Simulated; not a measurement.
# CdSe, response to strain

Start from CdSe in the zinc blende structure (space group F-43m, No. 216; a = 6.196 Å). Axes: x, y, z lie along the cube axes.

Strains are applied to the cell and any free atomic positions relax.

Method: Kohn–Sham DFT with the PBE functional, run with PAW and 420 eV plane waves, scalar-relativistic without spin-orbit coupling.

Notes on the quantities. energy relative to the base: free energy F.

```csv
variant,electron mass,band gap,energy relative to the base,volume per atom
base,0.052 mₑ (at Γ),0.49 eV,0 meV/atom,29.74 Å³
uniaxial strain ε_zz = −2.50 %,"0.053 mₑ along z, 0.057 mₑ across (at Γ)",0.50 eV,+3.3 meV/atom,29.00 Å³
uniaxial strain ε_zz = −2.00 %,"0.052 mₑ along z, 0.056 mₑ across (at Γ)",0.50 eV,+2.1 meV/atom,29.14 Å³
uniaxial strain ε_zz = −1.50 %,"0.052 mₑ along z, 0.055 mₑ across (at Γ)",0.50 eV,+1.2 meV/atom,29.29 Å³
uniaxial strain ε_zz = −0.50 %,0.053 mₑ (at Γ),0.49 eV,+0.1 meV/atom,29.59 Å³
uniaxial strain ε_zz = +0.50 %,0.051 mₑ (at Γ),0.48 eV,+0.1 meV/atom,29.89 Å³
uniaxial strain ε_zz = +1.00 %,–,0.46 eV,+0.5 meV/atom,30.04 Å³
uniaxial strain ε_zz = +1.50 %,"0.052 mₑ along z, 0.049 mₑ across (at Γ)",0.45 eV,+1.2 meV/atom,30.19 Å³
uniaxial strain ε_zz = +2.00 %,"0.052 mₑ along z, 0.047 mₑ across (at Γ)",0.43 eV,+2.1 meV/atom,30.33 Å³
uniaxial strain ε_zz = +3.00 %,"0.051 mₑ along z, 0.045 mₑ across (at Γ)",0.40 eV,+4.7 meV/atom,30.63 Å³
```

Effective masses come from finite differences of ±0.01 Å⁻¹. Whether these cells are dynamically stable was not tested.
